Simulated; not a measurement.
K2PtCl6 (model structure, started from the K2PtCl6 type, Fm-3m, No. 225, 9 atoms in the cell)

All values below come from r²SCAN (plane waves, PAW).

Settings: plane-wave cutoff 560 eV, 6×6×6 k mesh, Fermi–Dirac smearing 0.01 eV, scalar-relativistic PAW data made under PBE.

Cell (relaxed at this level):

```yaml
crystal:
  lattice:
    - [0.00000, 4.89893, 4.89893]
    - [4.89893, 0.00000, 4.89893]
    - [4.89893, 4.89893, 0.00000]
  atoms:
    - { symbol: K, position: [0.25000, 0.25000, 0.25000] }
    - { symbol: K, position: [0.75000, 0.75000, 0.75000] }
    - { symbol: Pt, position: [0.00000, 0.00000, 0.00000] }
    - { symbol: Cl, position: [0.76215, 0.23785, 0.23785] }
    - { symbol: Cl, position: [0.23785, 0.76215, 0.76215] }
    - { symbol: Cl, position: [0.23785, 0.76215, 0.23785] }
    - { symbol: Cl, position: [0.76215, 0.23785, 0.76215] }
    - { symbol: Cl, position: [0.23785, 0.23785, 0.76215] }
    - { symbol: Cl, position: [0.76215, 0.76215, 0.23785] }
```

| Property | Result |
|---|---|
| band gap | 2.05 eV (on the SCF k mesh) |
| direct gap at Γ | 3.23 eV |
| bulk modulus B0 | 17.4 GPa |

Note: the bulk modulus is −V dP/dV from two relaxed cells at ±2 % in volume; the relaxation could raise the start's symmetry but not lower it, so the cell can be a saddle point.

Spin–orbit coupling is not included.

Computed values are for the static lattice.

Computing time: very roughly 80 core-seconds.

A model structure was made by putting elements into a prototype or built by hand; it is no filed structure, need not be a known phase, and can be a saddle point held by its symmetry.
